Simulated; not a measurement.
Band offset of CsPbBr3/CsSnBr3 (001) on CsPbBr3 by the potential line-up, from a (001) superlattice of 4 unit cells of CsPbBr3 and 4 of CsSnBr3 (both in the cubic perovskite type), in-plane lattice that of CsPbBr3; the last plane of CsSnBr3 is replaced by that of CsPbBr3, so both interfaces are alike; the cell holds Cs8Br24Pb5Sn3 (CsPbBr3 and CsSnBr3 held in this type, which need not be the stable form; untilted and non-polar, as the cell's symmetry holds it, where a distortion can lie lower). Offsets are the edge of CsSnBr3 less that of CsPbBr3.

Levels used, each named beside its values: PBE (plane waves to 420 eV, PAW); HSE06 (plane waves to 420 eV, PAW). Geometries and values that name no level are of the first. Scalar-relativistic, without spin–orbit coupling; it would lower the conduction edge strongly in the lead compound (Pb 6p) and much less in the tin one (Sn 5p), so the conduction offset and the type of alignment hold only without it. Its k-point mesh 5×5×1, Fermi–Dirac width 0.01 eV. HSE06 ran on meshes of its own (4×4×4); its edges and gaps are taken over the mesh and over extra points off it, mostly where PBE has its edges.

```tsv
quantity (eV)	CsPbBr3	CsSnBr3
valence edge over the bulk's mean potential (HSE06)	0.192	0.699
conduction edge over the same (HSE06)	2.596	1.911
```

In the superlattice the mean electrostatic potential energy in CsSnBr3 lies +0.381 eV against that in CsPbBr3 (PBE).

Problem. Work out the offsets and the type of alignment without spin–orbit coupling.

Solution. Valence: 0.699 − (0.192) + (+0.381) = +0.89 eV. Conduction: 1.911 − (2.596) + (+0.381) = -0.30 eV. Without spin–orbit coupling the junction is type I (straddling). The coupling can turn the sign of the conduction offset, and so the type, as it lowers the conduction edge of CsPbBr3 the most.
